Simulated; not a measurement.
```
Rh3Sn2S2
1.0
    2.81392     1.62462     4.42565
   -2.81392     1.62462     4.42565
    0.00000    -3.24923     4.42565
Sn Rh S
2 3 2
Direct
  0.00000   0.00000   0.00000
  0.50000   0.50000   0.50000
  0.00000   0.00000   0.50000
  0.50000   0.00000   0.00000
  0.00000   0.50000   0.00000
  0.28858   0.28858   0.28858
  0.71142   0.71142   0.71142
```

The numbers are results of PBEsol, DFPT electron-phonon coupling, linearised Boltzmann equation (plane waves, PAW, scalar-relativistic), not measurements. Geometry: relaxed with this functional, without spin-orbit coupling.

**Question.** Estimate the phonon-limited resistivity at 300 K, by direction if it differs.

**Answer.** 164 (x), 164 (y), 115 (z) μΩ·cm.

A metal at this level (no band gap). Only scattering by harmonic phonons is included (no impurities, grain boundaries, electron-electron scattering or thermal expansion). Spin-orbit coupling is left out. Values near or above 100 μΩ·cm, or paths under about 2 nm, lie near resistivity saturation, where the Boltzmann equation overshoots. The density of states at the Fermi level is high (5.7 per eV, spin and cell), but the Drude weight is low: the carriers are slow. Halving the electron mesh (20x20x20) moves the resistivity by up to 7 % at 300 K. Smearing 0.20 eV; phonons on a 3x3x3 q mesh, which this run doesn't test.

Computed structure with no diffraction record at hand here (it may be known, metastable or hypothetical): Rh3Sn2S2 (R-3m).
